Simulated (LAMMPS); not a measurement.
LAMMPS 22 Jul 2025, classical MD, MEAM (library.meam): Si, 2744 atoms.

```
Property                                                                                      Result
-----------------------------------------------  ---------------------------------------------------
task                                                                                         MD, nve
potential                                                                         MEAM, library.meam
copies of the repeat unit                                                                      7×7×7
shape (slab and sphere leave vacuum in the box)                                                 bulk
steps                                                                                           2000
timestep                                                                                        1 fs
thermo                                                                                            50
newton                                                                                  on (default)
atom_modify sort (bins of 2 Å where set)                                              1000 (default)
comm_style                                                                           brick (default)
box                                                                             38.0 × 38.0 × 38.0 Å
start                                            generated diamond lattice, warmed in an untimed run
```

All runs start from one configuration, warmed at this fixed volume for 1000 steps under a thermostat at 1200 K. The run at a skin of 2 Å has a mean temperature of 1190 K and a mean pressure of 3.7 GPa.

Single runs; times are not shown.

With neigh_modify every 1 delay 0 check yes, skins of 0.1, 0.3, 0.5, 1, 1.5, 2, 3 Å were run. Further schedules:
- skin 2 Å, every 10 delay 0 check yes
- skin 1 Å, every 10 delay 0 check yes
- skin 0.3 Å, every 10 delay 0 check yes
- skin 1 Å, every 20 delay 0 check no
- skin 1 Å, every 100 delay 0 check no
- skin 1 Å, every 1 delay 10 check yes
- skin 0.3 Å, every 20 delay 0 check no

A schedule rebuilds too seldom if it shows a dangerous build, rebuilds less often than the check at every step does at that skin, or fails.

### Question
Which schedules can miss pairs here, and how do rebuilds depend on the skin?

### Answer
With the check at every step the rebuilds are 897 at 0.1 Å, 316 at 0.3 Å, 190 at 0.5 Å, 79 at 1 Å, 36 at 1.5 Å, 0 at 2 Å, 0 at 3 Å. Too seldom: skin 1 Å, every 10 delay 0 check yes; skin 0.3 Å, every 10 delay 0 check yes; skin 1 Å, every 100 delay 0 check no; skin 0.3 Å, every 20 delay 0 check no.

| setting | rebuilds | dangerous builds | list entries an atom | change of the total energy (meV/atom) |
|---|---|---|---|---|
| skin 0.1 Å, every 1 delay 0 check yes | 897 | — | 15.7 | −0.0017 |
| skin 0.3 Å, every 1 delay 0 check yes | 316 | — | 17.0 | −0.0017 |
| skin 0.5 Å, every 1 delay 0 check yes | 190 | — | 21.7 | −0.0017 |
| skin 1 Å, every 1 delay 0 check yes | 79 | — | 28.0 | −0.0017 |
| skin 1.5 Å, every 1 delay 0 check yes | 36 | — | 31.9 | −0.0017 |
| skin 2 Å, every 1 delay 0 check yes | 0 | — | 42.5 | −0.0017 |
| skin 3 Å, every 1 delay 0 check yes | 0 | — | 75.4 | −0.0017 |
| skin 2 Å, every 10 delay 0 check yes | 0 | 0 | 42.5 | −0.0017 |
| skin 1 Å, every 10 delay 0 check yes | 67 | 0 | 28.0 | −0.0017 |
| skin 0.3 Å, every 10 delay 0 check yes | 200 | 200 | 17.0 | −0.0017 |
| skin 1 Å, every 20 delay 0 check no | 100 | not counted | 28.0 | −0.0017 |
| skin 1 Å, every 100 delay 0 check no | 20 | not counted | 28.0 | −0.0017 |
| skin 1 Å, every 1 delay 10 check yes | 79 | 0 | 28.0 | −0.0017 |
| skin 0.3 Å, every 20 delay 0 check no | 100 | not counted | 17.0 | −0.0017 |

Where the energy changes as in the checked runs, the late rebuilds cost nothing that shows in this run. List entries are as LAMMPS prints them (Ave neighs/atom).
